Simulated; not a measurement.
Structure of molten silicon nitride (Si₄₅N₆₀) (periodic cell): The frame is taken from the liquid, at a set temperature of 3300 K (mean kinetic temperature of the stretch 3260 K), run with the CHGNet potential and a short-range wall. N atoms were pushed apart under 1.9 Å during the dynamics, to hinder bonds among them. The volume is set by the preparation, not predicted. It is a model cell: composition and starting density were chosen by hand, and all elements were melted together. Levels lie close to the Fermi energy in this frame, and no moments were tried. The stretch lasted under a few ps.

```yaml
crystal:
  lattice:
    - [10.52845, 0.00000, 0.00000]
    - [0.00000, 10.52845, 0.00000]
    - [0.00000, 0.00000, 10.52845]
  atoms:
    - { symbol: Si, position: [0.32306, 0.07173, 0.42921] }
    - { symbol: Si, position: [0.38162, 0.36133, 0.84330] }
    - { symbol: Si, position: [0.76108, 0.10064, 0.28373] }
    - { symbol: Si, position: [0.78330, 0.58347, 0.37639] }
    - { symbol: Si, position: [0.31780, 0.80912, 0.50301] }
    - { symbol: Si, position: [0.02541, 0.47618, 0.97878] }
    - { symbol: Si, position: [0.33718, 0.60786, 0.70590] }
    - { symbol: Si, position: [0.06445, 0.75003, 0.41609] }
    - { symbol: Si, position: [0.71193, 0.10844, 0.06984] }
    - { symbol: Si, position: [0.16982, 0.54642, 0.46974] }
    - { symbol: Si, position: [0.71847, 0.19872, 0.74376] }
    - { symbol: Si, position: [0.32268, 0.50325, 0.08355] }
    - { symbol: Si, position: [0.85707, 0.07291, 0.61443] }
    - { symbol: Si, position: [0.80315, 0.31605, 0.58123] }
    - { symbol: Si, position: [0.68528, 0.35887, 0.09229] }
    - { symbol: Si, position: [0.38495, 0.33116, 0.51615] }
    - { symbol: Si, position: [0.12435, 0.02746, 0.64222] }
    - { symbol: Si, position: [0.58010, 0.51147, 0.63183] }
    - { symbol: Si, position: [0.62306, 0.77739, 0.53618] }
    - { symbol: Si, position: [0.92560, 0.56881, 0.58264] }
    - { symbol: Si, position: [0.48129, 0.47984, 0.25547] }
    - { symbol: Si, position: [0.74498, 0.68865, 0.80611] }
    - { symbol: Si, position: [0.86997, 0.17777, 0.91980] }
    - { symbol: Si, position: [0.46989, 0.67877, 0.95981] }
    - { symbol: Si, position: [0.22192, 0.93580, 0.86770] }
    - { symbol: Si, position: [0.94038, 0.91689, 0.07823] }
    - { symbol: Si, position: [0.12152, 0.25544, 0.82210] }
    - { symbol: Si, position: [0.49952, 0.11002, 0.67257] }
    - { symbol: Si, position: [0.39916, 0.14240, 0.95613] }
    - { symbol: Si, position: [0.17544, 0.74485, 0.96000] }
    - { symbol: Si, position: [0.51411, 0.85455, 0.80301] }
    - { symbol: Si, position: [0.85289, 0.38292, 0.20668] }
    - { symbol: Si, position: [0.62124, 0.71229, 0.15877] }
    - { symbol: Si, position: [0.01070, 0.67943, 0.77162] }
    - { symbol: Si, position: [0.79834, 0.91067, 0.76154] }
    - { symbol: Si, position: [0.21522, 0.28209, 0.38200] }
    - { symbol: Si, position: [0.52741, 0.24325, 0.33209] }
    - { symbol: Si, position: [0.83604, 0.70130, 0.06252] }
    - { symbol: Si, position: [0.06588, 0.51448, 0.23023] }
    - { symbol: Si, position: [0.44969, 0.92392, 0.09567] }
    - { symbol: Si, position: [0.76397, 0.48019, 0.86955] }
    - { symbol: Si, position: [0.00813, 0.05475, 0.38216] }
    - { symbol: Si, position: [0.31176, 0.67779, 0.21032] }
    - { symbol: Si, position: [0.85475, 0.80866, 0.35429] }
    - { symbol: Si, position: [0.47245, 0.92610, 0.35018] }
    - { symbol: N, position: [0.73820, 0.34245, 0.94768] }
    - { symbol: N, position: [0.42062, 0.73174, 0.81216] }
    - { symbol: N, position: [0.28848, 0.64743, 0.54204] }
    - { symbol: N, position: [0.11063, 0.49741, 0.62559] }
    - { symbol: N, position: [0.11032, 0.83047, 0.83258] }
    - { symbol: N, position: [0.03920, 0.77948, 0.05916] }
    - { symbol: N, position: [0.36781, 0.19253, 0.34028] }
    - { symbol: N, position: [0.66028, 0.55444, 0.77335] }
    - { symbol: N, position: [0.84950, 0.06329, 0.42994] }
    - { symbol: N, position: [0.77861, 0.48611, 0.55439] }
    - { symbol: N, position: [0.50249, 0.63969, 0.23572] }
    - { symbol: N, position: [0.64754, 0.13137, 0.38085] }
    - { symbol: N, position: [0.01040, 0.10238, 0.12855] }
    - { symbol: N, position: [0.93675, 0.62360, 0.35121] }
    - { symbol: N, position: [0.56846, 0.82615, 0.98210] }
    - { symbol: N, position: [0.75188, 0.07353, 0.88482] }
    - { symbol: N, position: [0.77473, 0.74221, 0.21623] }
    - { symbol: N, position: [0.79599, 0.96893, 0.15388] }
    - { symbol: N, position: [0.88797, 0.95421, 0.89117] }
    - { symbol: N, position: [0.16468, 0.61384, 0.33326] }
    - { symbol: N, position: [0.77510, 0.61109, 0.94575] }
    - { symbol: N, position: [0.24055, 0.38187, 0.49077] }
    - { symbol: N, position: [0.73511, 0.45961, 0.29879] }
    - { symbol: N, position: [0.53530, 0.31226, 0.17313] }
    - { symbol: N, position: [0.15733, 0.11644, 0.38749] }
    - { symbol: N, position: [0.51068, 0.21324, 0.84166] }
    - { symbol: N, position: [0.55993, 0.63268, 0.53164] }
    - { symbol: N, position: [0.52408, 0.09563, 0.05192] }
    - { symbol: N, position: [0.87252, 0.76201, 0.74588] }
    - { symbol: N, position: [0.99691, 0.00180, 0.57859] }
    - { symbol: N, position: [0.90025, 0.22514, 0.71428] }
    - { symbol: N, position: [0.15990, 0.50019, 0.08791] }
    - { symbol: N, position: [0.64038, 0.78599, 0.71194] }
    - { symbol: N, position: [0.31302, 0.96438, 0.99967] }
    - { symbol: N, position: [0.44457, 0.19603, 0.54775] }
    - { symbol: N, position: [0.07613, 0.36077, 0.29153] }
    - { symbol: N, position: [0.90988, 0.53998, 0.80337] }
    - { symbol: N, position: [0.53834, 0.37179, 0.44431] }
    - { symbol: N, position: [0.95762, 0.30727, 0.30100] }
    - { symbol: N, position: [0.69853, 0.04748, 0.66448] }
    - { symbol: N, position: [0.12257, 0.59413, 0.87265] }
    - { symbol: N, position: [0.00391, 0.87821, 0.34735] }
    - { symbol: N, position: [0.02269, 0.42050, 0.66499] }
    - { symbol: N, position: [0.46329, 0.89188, 0.52085] }
    - { symbol: N, position: [0.26601, 0.25439, 0.93342] }
    - { symbol: N, position: [0.02999, 0.70174, 0.57475] }
    - { symbol: N, position: [0.73296, 0.85925, 0.43257] }
    - { symbol: N, position: [0.33053, 0.80311, 0.33065] }
    - { symbol: N, position: [0.99406, 0.31352, 0.92073] }
    - { symbol: N, position: [0.94390, 0.48217, 0.12079] }
    - { symbol: N, position: [0.10761, 0.13706, 0.18974] }
    - { symbol: N, position: [0.16195, 0.09203, 0.77839] }
    - { symbol: N, position: [0.44110, 0.98836, 0.76196] }
    - { symbol: N, position: [0.54222, 0.85931, 0.20800] }
    - { symbol: N, position: [0.41887, 0.43293, 0.67561] }
    - { symbol: N, position: [0.32448, 0.49288, 0.24226] }
    - { symbol: N, position: [0.40382, 0.52368, 0.92504] }
    - { symbol: N, position: [0.23536, 0.96740, 0.53835] }
    - { symbol: N, position: [0.32016, 0.71508, 0.04839] }
    - { symbol: N, position: [0.76534, 0.22651, 0.19653] }
```

Computed with PBE, scalar-relativistic without spin-orbit coupling (plane waves to 420 eV, PAW). Sampling: the zone centre alone; Fermi-Dirac width 0.1 eV; no spin polarisation. One k-point is coarse where levels lie close to the Fermi energy, as here: forces can move by some tenths of an eV/Å on a denser mesh.

**Question.** What static pressure (without the ions' kinetic part) does the frame have on this sampling and cutoff?

**Answer.** 2.71 GPa

**Question.** Which atoms bear the largest forces, and how large is the r.m.s. force component?

**Answer.** Si36 (9.48 eV/Å along [-0.39, -0.51, -0.77]), N66 (8.20 eV/Å along [-0.03, 0.63, 0.78]), N80 (8.15 eV/Å along [-0.06, -0.85, 0.52]), N96 (7.89 eV/Å along [-0.61, -0.24, -0.75]), Si10 (7.51 eV/Å along [0.42, -0.35, 0.84]), Si16 (7.30 eV/Å along [0.73, 0.61, 0.30]), Si43 (7.18 eV/Å along [0.27, 0.35, 0.90]), Si3 (7.07 eV/Å along [0.29, -0.63, 0.72]). The r.m.s. component is 2.29 eV/Å.
